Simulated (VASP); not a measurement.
# ZnS: energy against volume

ZnS (zinc blende, F-43m, 20.135 Å³/atom and stress up to 0.22 GPa in the relaxed cell, cube axes along x, y and z) under an equal strain ε along all three axes. PBE in VASP (plane waves, PAW), 480 eV, 10×10×10 Γ-centred mesh, Gaussian smearing 0.05 eV; ions are relaxed, or left where forces stay under 0.02 eV/Å, within the symmetry of each cell.

Here V stands for volume and E for E less E0.

| volume (Å³/atom) | E less E0 (meV/atom) | pressure (GPa) |
|---|---|---|
| 18.951 | 19.10 | 5.10 |
| 19.243 | 10.96 | 3.75 |
| 19.537 | 5.14 | 2.49 |
| 19.835 | 1.52 | 1.31 |
| 20.135 | 0.00 | 0.22 |
| 20.439 | 0.46 | -0.80 |
| 20.745 | 2.80 | -1.75 |
| 21.055 | 6.94 | -2.64 |
| 21.368 | 12.78 | -3.45 |
| 22.002 | ? | ? |

### Question
Using the third-order Birch-Murnaghan form, a cubic in V^(-2/3), estimate the missing E at V = 22.002 from the other rows, showing the fit.

### Answer
With u = V^(-2/3) - 0.135, the rows have u = 0.005684, 0.004257, 0.002857, 0.001473, 0.000114, -0.001230, -0.002548, -0.003852, -0.005135. Least squares gives E = -0.039 + 260.0·u + 541487·u² + 920295·u³. Residuals (row less fit): -0.002, 0.008, -0.005, -0.002, 0.002, 0.001, 0.001, -0.001, 0.001; standard error 0.005 (degrees of freedom: 5). Its minimum lies at u = -0.000240, so V0 = (0.134760)^(-3/2) = 20.21. There d²E/du² = 1082000 and d³E/du³ = 5522000, so B0 = (4/9) × 20.21^(-7/3) × 1082000 × 0.160218 = 69.2 GPa (the last factor turns the table's units into GPa). At the withheld row, u = -0.007642, so E = -0.039 + 260.0 × (-0.007642) + 541487 × (-0.007642)² + 920295 × (-0.007642)³ = 29.186 meV/atom. The calculation gives 29.23 meV/atom, 0.044 meV/atom above the prediction (0.2 % of the range of E in the table). The row lies outside the fitted rows, so this is an extrapolation. The scatter of the fitted rows lies at the last printed digit.

Other structures, which can take over under pressure, weren't tried. The same form fitted to the pressure column gives B0' = 4.4. Rows are the converged runs of the series near zero and its far end; series whose fitted rows scatter by over a few per cent of the range, as at a crossing or softening among them, aren't shown in this form.
